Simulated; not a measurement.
Base system: Mg2Ge in the anti-fluorite structure (space group Fm-3m, No. 225).

```
CELL_PARAMETERS angstrom
      0.00000     3.21062     3.21062
      3.21062     0.00000     3.21062
      3.21062     3.21062     0.00000
ATOMIC_POSITIONS crystal
  Mg 0.25000 0.25000 0.25000
  Mg 0.75000 0.75000 0.75000
  Ge 0.00000 0.00000 0.00000
```

Cartesian axes are those of the cell as printed.

Method: PBE (plane waves to 420 eV, PAW, scalar-relativistic without spin-orbit coupling).

For the base:

```
Quantity                Value
-------------------  --------
Smallest direct gap   0.95 eV
Volume per atom      22.06 Å³
```

One thing is altered: tensile biaxial strain of 2.08 % in the plane normal to [111], as in epitaxy on a mismatched substrate; the out-of-plane cell vector and the atoms relax.

### Question
What happens to the energy relative to the base, smallest direct gap and volume per atom?

### Answer
The energy goes up by 6.6 meV/atom; the smallest direct gap decreases by 0.29 eV, from 0.95 eV to 0.66 eV; the volume per atom grows by 0.73 Å³ to 22.79 Å³.

Stability against distortions was not tested. The zero or small gap of Mg2Ge can change with the level of theory.

The program is a code for electronic structure.
